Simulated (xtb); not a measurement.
xtb 6.7.1, GFN2-xTB: Ni(hfac)(k2OAc)(tmeda), charge 0, multiplicity 3, 46 atoms. The geometry is a generated start, not checked to be a minimum at this level.

```json
{
 "method": "GFN2-xTB",
 "--acc": "1 (default)",
 "--etemp (K)": "300 (default)",
 "detailed input (--input)": "none: ANC optimiser, Lindh (1995) Hessian, microcycle=20, maxdispl=1.0, hlow=0.01 (default)",
 "basis_functions": "130",
 "valence_electrons": "158"
}
```

Charge 0 and multiplicity 3 are set for this test and not shown to be the ground state. GFN-xTB has no spin term: --uhf 2 sets the occupations alone.

The structure is relaxed from this start with --opt LEVEL for the levels crude, sloppy, loose, lax, normal, tight, vtight, extreme, once each. Up to the end of the extreme run atoms move by at most 1.1 Å along an axis.

Q: Choose the cheapest level whose final energy lies within 1 meV of that of extreme.

A: tight: 85 cycles against 288, ending 0.71 meV above.

```csv
level,cycles,energy above the extreme run (meV),gradient norm (eV/Å)
crude,1,21,0.091
sloppy,1,21,0.091
loose,1,21,0.091
lax,1,21,0.091
normal,16,10,0.047
tight,85,0.71,0.0083
vtight,98,0.62,0.0063
extreme,288,—,0.0017
```
